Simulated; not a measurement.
**Pressure series in SiO2**

The reference is SiO2 in the rutile structure (space group P4_2/mnm, No. 136; a = 4.185 Å, c = 2.668 Å).

Cell and atoms are relaxed at each pressure.

Level of theory: r2SCAN (plane waves to 500 eV, PAW, no spin-orbit coupling), earlier PAW set.

| change | width of the top valence band | density | shortest interatomic distance | electron mass |
|---|---|---|---|---|
| base | 2.71 eV | 4.27 g/cm³ | 3.326 bohr | 0.38 mₑ along c, 0.48 mₑ across (at Γ) |
| pressure −2 GPa | 2.68 eV | 4.24 g/cm³ | 3.330 bohr | 0.37 mₑ along c, 0.48 mₑ across (at Γ) |
| pressure −1 GPa | 2.69 eV | 4.26 g/cm³ | 3.328 bohr | 0.38 mₑ along c, 0.48 mₑ across (at Γ) |
| pressure 3 GPa | 2.74 eV | 4.31 g/cm³ | 3.319 bohr | 0.38 mₑ along c, 0.49 mₑ across (at Γ) |
| pressure 7 GPa | 2.78 eV | 4.36 g/cm³ | 3.311 bohr | 0.39 mₑ along c, 0.50 mₑ across (at Γ) |
| pressure 15 GPa | 2.85 eV | 4.46 g/cm³ | 3.295 bohr | 0.39 mₑ along c, 0.52 mₑ across (at Γ) |
| pressure 30 GPa | 2.98 eV | 4.63 g/cm³ | 3.267 bohr | 0.26 mₑ along c, 0.84 mₑ across (at Γ) |
| pressure 50 GPa | 3.13 eV | 4.83 g/cm³ | 3.228 bohr | 0.25 mₑ along c, 0.81 mₑ across (at Γ) |
| pressure 75 GPa | 3.30 eV | 5.04 g/cm³ | 3.169 bohr | 0.25 mₑ along c, 0.80 mₑ across (at Γ) |
| pressure 100 GPa | 3.45 eV | 5.24 g/cm³ | 3.121 bohr | 0.25 mₑ along c, 0.78 mₑ across (at Γ) |

The levels and masses belong to the bands next to the band gap. Load acts through the strain it causes; cell and atoms are relaxed under it. Masses are band curvatures over ±0.01 Å⁻¹ around the edge. No phonon test of stability was made. No other phases were tried under pressure.

The program is an electronic-structure code.
